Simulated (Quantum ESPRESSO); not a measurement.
Worked example: self-consistent single point of InPt (R-3m, 2 atoms in the cell) in Quantum ESPRESSO

Computed with LDA (PZ), GBRV 1.5 ultrasoft (LDA) pseudopotentials (plane waves; Quantum ESPRESSO).

Input:

```fortran
&control
    calculation = 'scf'
    prefix = 'InPt'
    outdir = './out'
    pseudo_dir = './'
    tprnfor = .true.
    tstress = .true.
/
&system
    ibrav = 0
    nat = 2
    ntyp = 2
    ecutwfc = 40
    ecutrho = 320
    occupations = 'smearing'
    smearing = 'gauss'
    degauss = 0.0073499
/
&electrons
    conv_thr = 1.0d-10
    mixing_beta = 0.5
/
ATOMIC_SPECIES
In   114.8180  in_lda_v1.4.uspp.F.UPF
Pt   195.0840  pt_lda_v1.4.uspp.F.UPF
ATOMIC_POSITIONS crystal
In    0.50000000    0.50000000    0.50000000
Pt    0.00000000    0.00000000    0.00000000
K_POINTS automatic
10 10 10  0 0 0
CELL_PARAMETERS angstrom
   1.58086270     0.91271151     4.32430400
  -1.58086270     0.91271151     4.32430400
   0.00000000    -1.82542301     4.32430400
```

The program printed (abridged):

```
     Message from routine setup:
     using ibrav=0 with symmetry is DISCOURAGED, use correct ibrav instead
     G-vector sticks info
     --------------------
     sticks:   dense  smooth     PW     G-vecs:    dense   smooth      PW
     Sum        1263     633    221                24371     8619    1753

     bravais-lattice index     =            0
     lattice parameter (alat)  =       8.8700  a.u.
     unit-cell volume          =     252.6340 (a.u.)^3
     number of atoms/cell      =            2
     number of atomic types    =            2
     number of electrons       =        29.00
     number of Kohn-Sham states=           19
     kinetic-energy cutoff     =      40.0000  Ry
     charge density cutoff     =     320.0000  Ry
     scf convergence threshold =      1.0E-10
     mixing beta               =       0.5000
     number of iterations used =            8  plain     mixing
     Exchange-correlation=  SLA  PZ   NOGX NOGC
                           (   1   1   0   0   0   0   0)

     crystal axes: (cart. coord. in units of alat)
               a(1) = (   0.336798   0.194450   0.921280 )
               a(2) = (  -0.336798   0.194450   0.921280 )
               a(3) = (   0.000000  -0.388901   0.921280 )

     reciprocal axes: (cart. coord. in units 2 pi/alat)
               b(1) = (  1.484570  0.857117  0.361816 )
               b(2) = ( -1.484570  0.857117  0.361816 )
               b(3) = (  0.000000 -1.714233  0.361816 )

     ./in_lda_v1.4.uspp.F.UPF
     Pseudo is Ultrasoft + core correction, Zval = 13.0
     Using radial grid of  889 points,  6 beta functions with:
     Q(r) pseudized with  6 coefficients,  rinner =    1.400   1.400   1.400
                                                       1.400   1.400

     ./pt_lda_v1.4.uspp.F.UPF
     Pseudo is Ultrasoft + core correction, Zval = 16.0
     Using radial grid of  985 points,  6 beta functions with:
     Q(r) pseudized with  8 coefficients,  rinner =    1.300   1.300   1.300
                                                       1.300   1.300

     atomic species   valence    mass     pseudopotential
     In               13.00   114.81800     In( 1.00)
     Pt               16.00   195.08400     Pt( 1.00)

     12 Sym. Ops., with inversion, found

   Cartesian axes

     site n.     atom                  positions (alat units)
         1        In     tau(   1) = (   0.0000000   0.0000000   1.3819195  )
         2        Pt     tau(   2) = (   0.0000000   0.0000000   0.0000000  )

     number of k points=   116  Gaussian smearing, width (Ry)=  0.0073

     Number of k-points >= 100: set verbosity='high' to print them.

     Dense  grid:    24371 G-vectors     FFT dimensions: (  54,  54,  54)

     Smooth grid:     8619 G-vectors     FFT dimensions: (  36,  36,  36)

     Initial potential from superposition of free atoms

     starting charge      27.0000, renormalised to      29.0000

     negative rho (up, down):  1.949E-01 0.000E+00

     Self-consistent Calculation

     iteration #  1     ecut=    40.00 Ry     beta= 0.50
     Davidson diagonalization with overlap
     ethr =  1.00E-02,  avg # of iterations =  4.2

     negative rho (up, down):  1.685E-01 0.000E+00

     total energy              =    -341.09285409 Ry
     estimated scf accuracy    <       7.06827042 Ry

     iteration #  2     ecut=    40.00 Ry     beta= 0.50
     Davidson diagonalization with overlap
     ethr =  1.00E-02,  avg # of iterations =  2.3

     negative rho (up, down):  1.737E-01 0.000E+00

     total energy              =    -343.41216400 Ry
     estimated scf accuracy    <       4.12419097 Ry

     iteration #  3     ecut=    40.00 Ry     beta= 0.50
     Davidson diagonalization with overlap
     ethr =  1.00E-02,  avg # of iterations =  2.0

     negative rho (up, down):  1.737E-01 0.000E+00

     total energy              =    -343.93232061 Ry
     estimated scf accuracy    <       0.07853746 Ry

   [... 7 blocks of this kind left out ...]

     iteration # 11     ecut=    40.00 Ry     beta= 0.50
     Davidson diagonalization with overlap
     ethr =  4.93E-11,  avg # of iterations =  2.0

     negative rho (up, down):  1.731E-01 0.000E+00

     total energy              =    -343.95024467 Ry
     estimated scf accuracy    <          1.2E-10 Ry

     iteration # 12     ecut=    40.00 Ry     beta= 0.50
     Davidson diagonalization with overlap
     ethr =  4.13E-13,  avg # of iterations =  2.3

     negative rho (up, down):  1.731E-01 0.000E+00

     End of self-consistent calculation

     Number of k-points >= 100: set verbosity='high' to print the bands.

     the Fermi energy is    16.0055 ev

!    total energy              =    -343.95024467 Ry
     estimated scf accuracy    <          8.8E-13 Ry
     smearing contrib. (-TS)   =      -0.00035829 Ry
     internal energy E=F+TS    =    -343.94988637 Ry

     The total energy is F=E-TS. E is the sum of the following terms:
     one-electron contribution =     -64.16225011 Ry
     hartree contribution      =      56.76364620 Ry
     xc contribution           =     -94.03985562 Ry
     ewald contribution        =    -242.51142684 Ry

     convergence has been achieved in  12 iterations

     negative rho (up, down):  1.731E-01 0.000E+00

     Forces acting on atoms (cartesian axes, Ry/au):

     atom    1 type  1   force =     0.00000000    0.00000000   -0.00000000
     atom    2 type  2   force =    -0.00000000   -0.00000000    0.00000000

     Total force =     0.000000     Total SCF correction =     0.000000

     negative rho (up, down):  1.731E-01 0.000E+00
          total   stress  (Ry/bohr**3)                   (kbar)     P=     -117.16
  -0.00075835   0.00000000  -0.00000000         -111.56        0.00       -0.00
   0.00000000  -0.00075835   0.00000000            0.00     -111.56        0.00
   0.00000000   0.00000000  -0.00087253            0.00        0.00     -128.35

   JOB DONE.
```

The run converged in 12 iterations.

The starting cell comes from a database of computed structures (which also holds hypothetical and non-ambient phases and stackings), without a prior relaxation at this level. Its lattice was rescaled by a random factor within 2.5 % of one. Spin polarisation is off. With a pressure of about -12 GPa the cell is away from its equilibrium volume at this level.

Cost on one core of a shared machine: roughly 2 min.
